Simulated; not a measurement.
Consider this model of liquid or glassy (it is in mid-quench) alumina (Al$_{96}$O$_{144}$). The frame is taken from the quench, at a set temperature of 2175 K (mean kinetic temperature of the ramp that ends there 2321 K), run with the CHGNet potential and a short-range wall. O atoms were pushed apart under 1.9 Å during the dynamics, to hinder bonds among them. The volume is set by the preparation, not predicted. It is a model cell: composition and starting density were chosen by hand, and all elements were melted together. The stretch lasted under a few ps.

```
CELL_PARAMETERS angstrom
     13.95564     0.00000     0.00000
      0.00000    13.95564     0.00000
      0.00000     0.00000    13.95564
ATOMIC_POSITIONS crystal
  Al 0.80575 0.25554 0.52963
  Al 0.45734 0.86230 0.43638
  Al 0.23869 0.73923 0.01009
  Al 0.39207 0.97539 0.26245
  Al 0.37906 0.76572 0.65416
  Al 0.01044 0.43468 0.00319
  Al 0.07537 0.26149 0.53718
  Al 0.65189 0.92065 0.91361
  Al 0.88771 0.26253 0.03239
  Al 0.69383 0.57618 0.43796
  Al 0.85400 0.80504 0.25289
  Al 0.61051 0.83777 0.55330
  Al 0.33566 0.88877 0.08418
  Al 0.03973 0.84312 0.67334
  Al 0.01933 0.54910 0.24527
  Al 0.45936 0.34452 0.63959
  Al 0.62465 0.42361 0.57015
  Al 0.00765 0.87455 0.46226
  Al 0.54578 0.09937 0.37426
  Al 0.88781 0.94665 0.78375
  Al 0.26075 0.35299 0.59539
  Al 0.00536 0.40474 0.35583
  Al 0.80992 0.08334 0.95010
  Al 0.37392 0.74843 0.25523
  Al 0.52443 0.58828 0.65016
  Al 0.79895 0.81411 0.42458
  Al 0.26968 0.04085 0.65348
  Al 0.97520 0.20585 0.87336
  Al 0.37127 0.61402 0.89971
  Al 0.45654 0.71862 0.07611
  Al 0.98537 0.62334 0.04659
  Al 0.33058 0.63320 0.47844
  Al 0.37189 0.09742 0.11253
  Al 0.88266 0.28234 0.21061
  Al 0.34523 0.40108 0.80671
  Al 0.05153 0.03216 0.55381
  Al 0.11417 0.66170 0.49280
  Al 0.44115 0.07424 0.94711
  Al 0.66474 0.81498 0.09773
  Al 0.41330 0.11284 0.77314
  Al 0.49768 0.27375 0.08402
  Al 0.87367 0.12068 0.70136
  Al 0.72161 0.46554 0.76087
  Al 0.58733 0.31551 0.41209
  Al 0.58452 0.00296 0.12702
  Al 0.58413 0.56428 0.84311
  Al 0.96014 0.75093 0.86236
  Al 0.53816 0.56719 0.24818
  Al 0.76994 0.40702 0.35618
  Al 0.63482 0.18068 0.65023
  Al 0.23162 0.85246 0.46897
  Al 0.84983 0.17210 0.34775
  Al 0.16240 0.33675 0.91791
  Al 0.17928 0.46439 0.45279
  Al 0.18385 0.21670 0.75518
  Al 0.07258 0.75686 0.28330
  Al 0.87918 0.56413 0.76561
  Al 0.87312 0.60266 0.40397
  Al 0.10665 0.03313 0.80412
  Al 0.51853 0.25768 0.84731
  Al 0.31688 0.33569 0.03618
  Al 0.78999 0.49561 0.00024
  Al 0.26194 0.79798 0.80664
  Al 0.66723 0.33233 0.91540
  Al 0.25303 0.63448 0.15688
  Al 0.27510 0.55261 0.66541
  Al 0.76221 0.70389 0.91363
  Al 0.09648 0.06637 0.02857
  Al 0.88787 0.86392 0.00562
  Al 0.78957 0.60965 0.19349
  Al 0.86215 0.08510 0.12854
  Al 0.26085 0.96617 0.94123
  Al 0.20303 0.05974 0.43408
  Al 0.27068 0.22583 0.28124
  Al 0.11081 0.66424 0.74944
  Al 0.07899 0.15357 0.24453
  Al 0.81332 0.88238 0.60162
  Al 0.70574 0.99005 0.27356
  Al 0.45760 0.88305 0.86319
  Al 0.60622 0.61998 0.04424
  Al 0.60466 0.72739 0.74014
  Al 0.92011 0.71186 0.59523
  Al 0.38575 0.20306 0.48128
  Al 0.36873 0.42468 0.40141
  Al 0.70467 0.04217 0.50013
  Al 0.65886 0.23247 0.25300
  Al 0.08373 0.46618 0.78396
  Al 0.19222 0.40423 0.24180
  Al 0.73507 0.58528 0.60054
  Al 0.64867 0.41637 0.17710
  Al 0.51981 0.68451 0.43092
  Al 0.18010 0.96229 0.25393
  Al 0.94489 0.32959 0.70020
  Al 0.37787 0.44925 0.17618
  Al 0.01177 0.92683 0.14265
  Al 0.50303 0.03099 0.58429
  O  0.59159 0.27829 0.16290
  O  0.08674 0.44297 0.26944
  O  0.41484 0.17810 0.87505
  O  0.78472 0.19070 0.02749
  O  0.09213 0.65071 0.26827
  O  0.26852 0.97950 0.53100
  O  0.57937 0.44238 0.43388
  O  0.90455 0.51348 0.98208
  O  0.85010 0.68201 0.30750
  O  0.66800 0.08653 0.18832
  O  0.39435 0.21058 0.06191
  O  0.13415 0.06361 0.32402
  O  0.64548 0.25078 0.81662
  O  0.72194 0.91125 0.48572
  O  0.34820 0.42600 0.66933
  O  0.90011 0.38605 0.27993
  O  0.86836 0.43473 0.75750
  O  0.84850 0.61668 0.65045
  O  0.03856 0.40238 0.69750
  O  0.53541 0.73871 0.63569
  O  0.53332 0.92669 0.51471
  O  0.58322 0.89761 0.81977
  O  0.16877 0.55136 0.74737
  O  0.73485 0.46598 0.62985
  O  0.48601 0.12926 0.49732
  O  0.95575 0.21526 0.32925
  O  0.40274 0.82980 0.95355
  O  0.16432 0.02720 0.93868
  O  0.76772 0.21117 0.65075
  O  0.00774 0.56966 0.75895
  O  0.25768 0.72622 0.69798
  O  0.79757 0.13165 0.47002
  O  0.21414 0.47105 0.58216
  O  0.51901 0.16232 0.69642
  O  0.60962 0.62186 0.34312
  O  0.42428 0.38001 0.08366
  O  0.49407 0.60367 0.97319
  O  0.76842 0.87220 0.33036
  O  0.40374 0.69866 0.39726
  O  0.31750 0.53094 0.43530
  O  0.57683 0.43757 0.82078
  O  0.95677 0.74631 0.00135
  O  0.08361 0.16222 0.79706
  O  0.77881 0.67769 0.45693
  O  0.41321 0.81473 0.76018
  O  0.25366 0.70411 0.89229
  O  0.90821 0.79694 0.69346
  O  0.05657 0.50374 0.10314
  O  0.12366 0.13022 0.52594
  O  0.85373 0.99937 0.03465
  O  0.73921 0.50757 0.25254
  O  0.43096 0.33552 0.76405
  O  0.39800 0.01766 0.66364
  O  0.92373 0.21098 0.75692
  O  0.15012 0.69292 0.07708
  O  0.09873 0.87089 0.21218
  O  0.06326 0.76883 0.78687
  O  0.92374 0.29197 0.58277
  O  0.23079 0.70390 0.50909
  O  0.43658 0.31317 0.40541
  O  0.51521 0.10475 0.04573
  O  0.52101 0.47026 0.61834
  O  0.65738 0.60336 0.72575
  O  0.63705 0.90610 0.19392
  O  0.96771 0.83739 0.34083
  O  0.74958 0.81358 0.99523
  O  0.35259 0.01661 0.00794
  O  0.56709 0.79654 0.42787
  O  0.28923 0.95434 0.19804
  O  0.24456 0.49275 0.18196
  O  0.12766 0.79415 0.42835
  O  0.59784 0.90657 0.02229
  O  0.91952 0.60259 0.15991
  O  0.05497 0.98663 0.44296
  O  0.01334 0.97041 0.76620
  O  0.25719 0.71555 0.24499
  O  0.13284 0.56792 0.42524
  O  0.45001 0.98168 0.14925
  O  0.10027 0.89166 0.57534
  O  0.19567 0.29496 0.01901
  O  0.08822 0.70675 0.63044
  O  0.95696 0.67113 0.48971
  O  0.21312 0.32809 0.81624
  O  0.92760 0.04447 0.62189
  O  0.64757 0.35972 0.29676
  O  0.24401 0.92483 0.81755
  O  0.62241 0.60975 0.54418
  O  0.80502 0.08096 0.26154
  O  0.97816 0.12838 0.97426
  O  0.58831 0.29626 0.58377
  O  0.98558 0.32772 0.92544
  O  0.08575 0.06421 0.17000
  O  0.27928 0.18324 0.40697
  O  0.58440 0.72400 0.07075
  O  0.88406 0.84862 0.51162
  O  0.78766 0.50593 0.44376
  O  0.65276 0.04514 0.39084
  O  0.70460 0.81143 0.63484
  O  0.01605 0.94050 0.02398
  O  0.86407 0.84628 0.87595
  O  0.07412 0.34092 0.43909
  O  0.56163 0.28369 0.96816
  O  0.90831 0.35248 0.10542
  O  0.27934 0.13866 0.74037
  O  0.78254 0.26676 0.27699
  O  0.40972 0.85681 0.32149
  O  0.33175 0.41658 0.92525
  O  0.24000 0.92918 0.35911
  O  0.25960 0.35488 0.44337
  O  0.75338 0.53343 0.85092
  O  0.80429 0.97237 0.68561
  O  0.36776 0.26253 0.59220
  O  0.56202 0.21433 0.32912
  O  0.74948 0.61260 0.03379
  O  0.69555 0.04216 0.94966
  O  0.37985 0.62421 0.60428
  O  0.33372 0.64474 0.03835
  O  0.23231 0.86623 0.00551
  O  0.44276 0.65775 0.20068
  O  0.93679 0.18619 0.14816
  O  0.43513 0.00187 0.84463
  O  0.71062 0.40341 0.06486
  O  0.87072 0.66617 0.84903
  O  0.10499 0.43936 0.91141
  O  0.73570 0.33152 0.45070
  O  0.94961 0.52718 0.34990
  O  0.14507 0.25934 0.63929
  O  0.75640 0.73095 0.17011
  O  0.14347 0.25535 0.22529
  O  0.14704 0.04306 0.67932
  O  0.30356 0.32672 0.22426
  O  0.35846 0.54705 0.79014
  O  0.86894 0.06814 0.83798
  O  0.41796 0.49363 0.30195
  O  0.55767 0.50839 0.13515
  O  0.29000 0.11411 0.21394
  O  0.64344 0.65177 0.91751
  O  0.45938 0.01335 0.34752
  O  0.81139 0.30359 0.89609
  O  0.38058 0.80068 0.15016
  O  0.66318 0.04872 0.61444
  O  0.91440 0.85944 0.14697
  O  0.37038 0.83035 0.54330
  O  0.52212 0.63221 0.76552
```

Level of theory: PBE, scalar-relativistic without spin-orbit coupling (plane waves to 420 eV, PAW). Sampling: the zone centre alone; Fermi-Dirac width 0.1 eV; no spin polarisation.

### Question
What static pressure (without the ions' kinetic part) does the frame have on this sampling and cutoff?

### Answer
2.75 GPa

### Question
Which atoms bear the largest forces, and how large is the r.m.s. force component?

### Answer
Al56 (10.04 eV/Å along [-0.03, 0.95, 0.30]), Al80 (9.95 eV/Å along [0.30, -0.85, -0.44]), O188 (8.52 eV/Å along [-0.04, -0.54, -0.84]), O190 (8.28 eV/Å along [-0.39, 0.80, 0.46]), O148 (7.89 eV/Å along [0.72, -0.66, 0.20]), Al10 (7.48 eV/Å along [-0.74, 0.38, -0.56]), O101 (7.29 eV/Å along [-0.08, -0.96, -0.26]), O240 (7.10 eV/Å along [-0.88, 0.28, 0.39]). The r.m.s. component is 2.05 eV/Å.
